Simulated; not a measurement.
# W, thickness series

The parent structure is W in the bcc (W type) structure (space group Im-3m, No. 229; a = 3.184 Å). Axes: x, y, z lie along the cube axes.

Free-standing slabs (1 atom(s) a layer) normal to [110] with 15 Å of vacuum; in-plane cell held at bulk.

All numbers come from PBE, PAW, 420 eV (no spin-orbit coupling), earlier PAW set.

Notes on the quantities. excess energy per area of both faces: slab less bulk energy over the cell's area: twice a surface energy; uncertain by up to 0.2 J/m²; layer's space group: with vacuum.

```csv
case,thickness between the outermost nuclei,excess energy per area of both faces,layer's space group,shortest interatomic distance
base,–,–,–,2.757 Å
1 layer,–,–,Cmmm (No. 65),2.757 Å
2 layers,2.07 Å,6.23 J/m²,Cmme (No. 67),2.612 Å
3 layers,4.36 Å,6.7 J/m²,Cmmm (No. 65),2.700 Å
4 layers,6.62 Å,6.6 J/m²,Cmme (No. 67),2.695 Å
5 layers,8.86 Å,6.6 J/m²,Cmmm (No. 65),2.692 Å
6 layers,11.10 Å,6.6 J/m²,Cmme (No. 67),2.689 Å
7 layers,13.36 Å,6.6 J/m²,Cmmm (No. 65),2.691 Å
```

The excess energy carries the mismatch between the slab's and the bulk's meshes. Stability against distortions was not tested. The final runs are not spin-polarised.
